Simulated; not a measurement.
Junctions of MgO and ZnO (0001), wurtzite type (MgO held in this type, which need not be the stable form), 6/6 superlattices on the lattice of GaN with an added in-plane strain; offsets are ZnO less MgO, HSE06 edges on the PBE line-up. Strains without a usable line-up are left out.

Methods: PBE (plane waves to 420 eV, PAW); HSE06 (plane waves to 420 eV, PAW). Geometries and values that name no level are of the first. Spin–orbit coupling is left out; PBE gaps are too small against experiment. HSE06 ran on meshes of its own (9×9×4); its edges and gaps are taken over the mesh and over extra points off it, mostly where PBE has its edges.

| lattice | added strain (%) | valence offset (eV) |
|---|---|---|
| GaN | -3 | 1.36 |
| GaN | -2 | 1.34 |
| GaN | -1 | 1.31 |
| GaN | 0 | 1.26 |
| GaN | 1 | 1.11 |
| GaN | 2 | 0.96 |
| GaN | 3 | 0.76 |

Q: Does y = a + b x describe these rows, with x the second column and y the third?

A: Poorly. Fitted to all rows but the one at x = -1, it gives a = 1.148 and b = -0.0962 and misses them by 0.073 (root mean square), 12 % of their range.
